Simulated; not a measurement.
Starting structure for a constructed model of the (100) surface of fcc Ag, a pseudomorphic layer of Rh in the host's stacking (bottom of the slab: a bare face, its two planes held).

```xyz
7
Lattice="2.9334 0.0000 0.0000 0.0000 2.9334 0.0000 0.0000 0.0000 29.0000" Properties=species:S:1:pos:R:3 pbc="T T T"
Ag     1.4667     1.4667     8.2377
Ag     0.0000     0.0000    10.3119
Ag     1.4667     1.4667    12.3861
Ag     0.0000     0.0000    14.4603
Ag     1.4667     1.4667    16.5346
Ag     0.0000     0.0000    18.6088
Rh     1.4667     1.4667    20.7623
```

Level of theory: PBE (plane waves to 420 eV, PAW).

Set-up: 7 atoms, 12.5 Å thick at the start; mesh 13x13x1; 0.1 eV smearing; dipole correction on; 2 atoms held, the rest relaxed; symmetry of the start imposed; no spin, no spin-orbit, no U. Held atoms (counted from 1): 1, 2.

Which atoms move most when this structure relaxes, how far, and what energy is gained?

the energy falls by 0.11 eV. It is one candidate, not shown to be the stable structure of the face. Moves over a fifth of the largest (Å, atoms counted from 1):

```tsv
atom	Δx	Δy	Δz
Rh7	0.00	0.00	-0.27
```

Path of the relaxation:

| step | E − E_final (eV) | largest force component (eV/Å) |
|---|---|---|
| 1 | 0.114 | 0.775 |
| 2 | 0.008 | 0.278 |
| 3 | 0.001 | 0.068 |
| 4 | 0.000 | 0.003 |
